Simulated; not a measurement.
Model: beta-cristobalite SiO2(111) with single silanols, 2x2 cell, lowest Si atoms H-capped and held; cell 10.3 x 10.3 Å at 60°; in-plane lattice constant set by hand; about 7 Å thick over the host's atoms, 24 atoms held. Calculation: PBE-D3(BJ) (plane waves to 420 eV, PAW). Sampling: 1x1x1 k points. The slab states were run without spin polarisation. Results hold for this slab, coverage and mesh. All energies are electronic energies at 0 K, without vibrations. Each state was relaxed from one prepared geometry.

One H2O a cell is brought to the surface left by an earlier step (B2H6 exchanges a ligand with a surface O-H group and H2 forms), after H2 has left. Relaxed result near the molecule:

```
atom     x (Å)  y (Å)   z (Å)
------  ------  -----  ------
Si(4)    2.261  4.571   7.612
Si(12)   7.409  4.515   7.627
O(27)    3.354  5.666   7.129
O(41)    8.512  5.610   7.148
O(48)    4.887  8.684   9.234
H(49)    4.636  7.781   9.551
O(50)    7.636  4.126   9.201
O(52)    2.613  4.323   9.211
H(53)    2.219  3.555   9.648
O(54)   10.080  8.707   9.226
H(55)    9.232  8.306   9.483
B(a0)    7.752  4.799  10.390
B(a1)    7.815  6.572  10.495
H(a2)    6.796  5.798  10.572
H(a3)    8.785  5.737  10.395
H(a5)    7.830  4.181  11.413
H(a6)    7.729  7.209   9.479
H(a7)    7.933  7.096  11.563
O(b0)    4.270  6.291  10.409
H(b1)    3.776  6.587  11.190
H(b2)    3.706  5.589  10.011
```

**Question.** What is the adsorption energy against the free H2O and the slab before, and how much of it is dispersion?

**Answer.** -0.65 eV (negative: bound); the D3 term gives -0.13 eV of it. Its closest contacts to the rest of the cell: O(b0)...H(49) 1.76 Å, H(b2)...O(52) 1.85 Å, H(b1)...H(49) 2.20 Å.

The cristobalite slab is an idealised model of a hydroxylated silica surface, not a relaxed bulk phase.
